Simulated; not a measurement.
Start from NiO in the rock salt structure (space group Fm-3m, No. 225; ferromagnetic).

```yaml
crystal:
  lattice:
    - [0.00000, 2.09432, 2.09432]
    - [2.09432, 0.00000, 2.09432]
    - [2.09432, 2.09432, 0.00000]
  atoms:
    - { symbol: O, position: [0.00000, 0.00000, 0.00000] }
    - { symbol: Ni, position: [0.50000, 0.50000, 0.50000] }
```

Calculations: DFT with r2SCAN, PAW potentials and a 500 eV plane-wave cutoff, without spin-orbit coupling.

For the base:

| Item | Value |
|---|---|
| Volume per atom | 9.19 Å³ |
| Smallest direct gap | 1.71 eV |

One thing is altered: a hydrostatic pressure of 4.5 GPa.

**Question.** Predict the new volume per atom.

**Answer.** The volume per atom falls by 0.183 Å³ to 9.00 Å³.

**Question.** What does the calculation give for the mean deformation potential ΔEg/Δln V of the fundamental gap (indirect, L to Γ) over this change?

**Answer.** The mean gap deformation potential ΔEg/Δln V is +3.5 eV for the indirect gap, which narrows from 0.82 to 0.75 eV.

**Question.** How does this affect the smallest direct gap?

**Answer.** The smallest direct gap drops by 0.029 eV (1.71 eV → 1.69 eV).

Load acts through the strain it causes; cell and atoms are relaxed under it. Whether these cells are dynamically stable was not tested. No Hubbard U is applied and the magnetic state is the run's own (NiO ferromagnetic); small cells can't hold the antiferromagnetic order that many such compounds have, so gaps and moments can be off. The indirect fundamental gap joins edges of opposite spin (a spin-flip gap). In its common phase, real NiO is an antiferromagnetic insulator at low temperature.
